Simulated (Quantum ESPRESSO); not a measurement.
**Input and output of a self-consistent single point for LaSe2 (P2_1/c, 12 atoms in the cell) (Quantum ESPRESSO)**

Level of theory: PBEsol, GBRV 1.5 ultrasoft (PBESOL) pseudopotentials (plane waves; Quantum ESPRESSO).

Input:

```fortran
&control
  calculation = 'scf',
  prefix = 'scf',
  outdir = './tmp',
  pseudo_dir = './',
  tprnfor = .true.,
  tstress = .true.,
/
&system
  ibrav = -12,
  celldm(1) = 8.593718524,
  celldm(2) = 1.85049476647,
  celldm(3) = 2.09166374911,
  celldm(5) = -0.31101980957,
  nat = 12,
  ntyp = 2,
  ecutwfc = 40,
  ecutrho = 200,
  occupations = 'smearing',
  smearing = 'fermi-dirac',
  degauss = 0.000734986,
/
&electrons
  conv_thr = 1e-10,
  mixing_beta = 0.7,
/
ATOMIC_SPECIES
La   138.9055  la_pbesol_v1.uspp.F.UPF
Se    78.9710  se_pbesol_v1.uspp.F.UPF
ATOMIC_POSITIONS crystal
La    0.619170000    0.771700000    0.905960000
La    0.380830000    0.228300000    0.094040000
La    0.380830000    0.271700000    0.594040000
La    0.619170000    0.728300000    0.405960000
Se    0.070790000    0.512300000    0.883370000
Se    0.929210000    0.487700000    0.116630000
Se    0.929210000    0.012300000    0.616630000
Se    0.070790000    0.987700000    0.383370000
Se    0.286490000    0.625770000    0.610960000
Se    0.713510000    0.374230000    0.389040000
Se    0.713510000    0.125770000    0.889040000
Se    0.286490000    0.874230000    0.110960000
K_POINTS automatic
4 2 2  0 0 0
```

Log, with long lists cut:

```
     G-vector sticks info
     --------------------
     sticks:   dense  smooth     PW     G-vecs:    dense   smooth      PW
     Sum        2185    1747    509               111485    79817   12661

     bravais-lattice index     =          -12
     lattice parameter (alat)  =       8.5937  a.u.
     unit-cell volume          =    2334.7001 (a.u.)^3
     number of atoms/cell      =           12
     number of atomic types    =            2
     number of electrons       =        92.00
     number of Kohn-Sham states=           55
     kinetic-energy cutoff     =      40.0000  Ry
     charge density cutoff     =     200.0000  Ry
     scf convergence threshold =      1.0E-10
     mixing beta               =       0.7000
     number of iterations used =            8  plain     mixing
     Exchange-correlation= SLA  PW   PSX  PSC
                           (   1   4  10   8   0   0   0)

     crystal axes: (cart. coord. in units of alat)
               a(1) = (   1.000000   0.000000   0.000000 )
               a(2) = (   0.000000   1.850495   0.000000 )
               a(3) = (  -0.650549   0.000000   1.987924 )

     reciprocal axes: (cart. coord. in units 2 pi/alat)
               b(1) = (  1.000000 -0.000000  0.327250 )
               b(2) = (  0.000000  0.540396 -0.000000 )
               b(3) = (  0.000000  0.000000  0.503037 )

     ./la_pbesol_v1.uspp.F.UPF
     Pseudo is Ultrasoft + core correction, Zval = 11.0
     Using radial grid of  995 points,  8 beta functions with:
     Q(r) pseudized with  8 coefficients,  rinner =    1.700   1.700   1.700
                                                       1.700   1.700   1.700
                                                       1.700

     ./se_pbesol_v1.uspp.F.UPF
     Pseudo is Ultrasoft + core correction, Zval =  6.0
     Using radial grid of  877 points,  6 beta functions with:
   [... lines left out ...]
                       cart. coord. in units 2pi/alat
        k(    1) = (   0.0000000   0.0000000   0.0000000), wk =   0.1250000
        k(    2) = (   0.0000000   0.0000000  -0.2515186), wk =   0.1250000
        k(    3) = (   0.0000000  -0.2701980   0.0000000), wk =   0.1250000
        k(    4) = (   0.0000000  -0.2701980  -0.2515186), wk =   0.1250000
        k(    5) = (   0.2500000   0.0000000   0.0818126), wk =   0.2500000
        k(    6) = (   0.2500000   0.0000000  -0.1697060), wk =   0.2500000
        k(    7) = (   0.2500000  -0.2701980   0.0818126), wk =   0.2500000
        k(    8) = (   0.2500000  -0.2701980  -0.1697060), wk =   0.2500000
        k(    9) = (  -0.5000000   0.0000000  -0.1636252), wk =   0.1250000
        k(   10) = (  -0.5000000   0.0000000  -0.4151438), wk =   0.1250000
        k(   11) = (  -0.5000000  -0.2701980  -0.1636252), wk =   0.1250000
        k(   12) = (  -0.5000000  -0.2701980  -0.4151438), wk =   0.1250000

     Dense  grid:   111485 G-vectors     FFT dimensions: (  40,  72,  90)

     Smooth grid:    79817 G-vectors     FFT dimensions: (  36,  72,  80)

     Initial potential from superposition of free atoms

     starting charge      91.8819, renormalised to      92.0000

     negative rho (up, down):  3.053E-01 0.000E+00
     Self-consistent Calculation

     iteration #  1     ecut=    40.00 Ry     beta= 0.70
     Davidson diagonalization with overlap
     ethr =  1.00E-02,  avg # of iterations =  2.0

     Threshold (ethr) on eigenvalues was too large:
     Diagonalizing with lowered threshold

     Davidson diagonalization with overlap
     ethr =  4.00E-04,  avg # of iterations =  2.0

     negative rho (up, down):  2.497E-01 0.000E+00

     total energy              =    -756.49146167 Ry
     estimated scf accuracy    <       0.35715166 Ry

     iteration #  2     ecut=    40.00 Ry     beta= 0.70
     Davidson diagonalization with overlap
     ethr =  3.88E-04,  avg # of iterations =  4.1

     negative rho (up, down):  2.267E-01 0.000E+00

     total energy              =    -756.53765626 Ry
     estimated scf accuracy    <       0.24020754 Ry

     iteration #  3     ecut=    40.00 Ry     beta= 0.70
     Davidson diagonalization with overlap
     ethr =  2.61E-04,  avg # of iterations =  4.1

     negative rho (up, down):  2.156E-01 0.000E+00

     total energy              =    -756.59977363 Ry
     estimated scf accuracy    <       0.01064552 Ry

   [... 7 blocks of this kind left out ...]

     iteration # 11     ecut=    40.00 Ry     beta= 0.70
     Davidson diagonalization with overlap
     ethr =  2.09E-11,  avg # of iterations =  5.9

     negative rho (up, down):  2.158E-01 0.000E+00

     total energy              =    -756.60440203 Ry
     estimated scf accuracy    <          6.8E-09 Ry

     iteration # 12     ecut=    40.00 Ry     beta= 0.70
     Davidson diagonalization with overlap
     ethr =  7.35E-12,  avg # of iterations =  5.0

     negative rho (up, down):  2.158E-01 0.000E+00
     End of self-consistent calculation

          k = 0.0000 0.0000 0.0000 (  9989 PWs)   bands (ev):

   -24.8810 -24.8738 -24.8717 -24.8689  -8.9807  -8.8063  -8.7949  -8.7496
    -8.5948  -8.5449  -8.5393  -8.5263  -8.5182  -8.5083  -8.5008  -8.4844
    -5.9607  -5.6294  -4.2232  -4.1470  -3.9697  -3.8480  -3.4859  -3.4667
     3.4195   3.4629   3.5325   4.0581   4.4540   4.8504   5.1169   5.1445
     5.1695   5.1865   5.3414   5.4166   5.5907   5.6324   6.0125   6.0613
     6.1989   6.3898   6.5746   6.6113   6.6625   7.1646   8.9600   9.2754
     9.4881   9.5704   9.7936   9.8679   9.8723   9.9694   9.9787

          k = 0.0000 0.0000-0.2515 (  9978 PWs)   bands (ev):

   -24.8776 -24.8776 -24.8701 -24.8701  -8.8965  -8.8965  -8.6790  -8.6790
    -8.6542  -8.6542  -8.5474  -8.5474  -8.5182  -8.5182  -8.4914  -8.4914
    -5.7825  -5.7825  -4.1924  -4.1924  -3.8963  -3.8963  -3.4751  -3.4751
     3.1764   3.1764   3.9401   3.9401   4.6794   4.6794   5.1157   5.1157
     5.1426   5.1426   5.4678   5.4678   5.8115   5.8115   6.0943   6.0943
     6.3289   6.3289   6.5088   6.5088   6.9560   6.9560   8.7473   8.7473
     9.5589   9.5589   9.7685   9.7687   9.9185   9.9193  10.0259

   [... 10 blocks of this kind left out ...]

     the Fermi energy is     7.9803 ev

!    total energy              =    -756.60440203 Ry
     estimated scf accuracy    <          5.3E-11 Ry
     smearing contrib. (-TS)   =       0.00000000 Ry
     internal energy E=F+TS    =    -756.60440203 Ry

     The total energy is F=E-TS. E is the sum of the following terms:
     one-electron contribution =     -16.32655342 Ry
     hartree contribution      =      49.87608905 Ry
     xc contribution           =    -430.94390518 Ry
     ewald contribution        =    -359.21003248 Ry

     convergence has been achieved in  12 iterations

     negative rho (up, down):  2.158E-01 0.000E+00

     Forces acting on atoms (cartesian axes, Ry/au):

     atom    1 type  1   force =    -0.00102672   -0.00146479    0.00194548
     atom    2 type  1   force =     0.00102672    0.00146479   -0.00194548
     atom    3 type  1   force =     0.00102672   -0.00146479   -0.00194548
     atom    4 type  1   force =    -0.00102672    0.00146479    0.00194548
     atom    5 type  2   force =    -0.00164260    0.00182418    0.00414499
     atom    6 type  2   force =     0.00164260   -0.00182418   -0.00414499
     atom    7 type  2   force =     0.00164260    0.00182418   -0.00414499
     atom    8 type  2   force =    -0.00164260   -0.00182418    0.00414499
     atom    9 type  2   force =    -0.00037792   -0.00050274    0.00041474
     atom   10 type  2   force =     0.00037792    0.00050274   -0.00041474
     atom   11 type  2   force =     0.00037792   -0.00050274   -0.00041474
     atom   12 type  2   force =    -0.00037792    0.00050274    0.00041474

     Total force =     0.011092     Total SCF correction =     0.000015

     negative rho (up, down):  2.158E-01 0.000E+00
          total   stress  (Ry/bohr**3)                   (kbar)     P=      -27.11
  -0.00018148   0.00000000   0.00000837          -26.70        0.00        1.23
   0.00000000  -0.00018595   0.00000000            0.00      -27.35        0.00
   0.00000837   0.00000000  -0.00018544            1.23        0.00      -27.28

   JOB DONE.
```

The run converged in 12 iterations.

The starting cell comes from a database of computed structures (which also holds hypothetical and non-ambient phases and stackings), without a prior relaxation at this level.

Cost on one core of a shared machine: roughly 4 min.
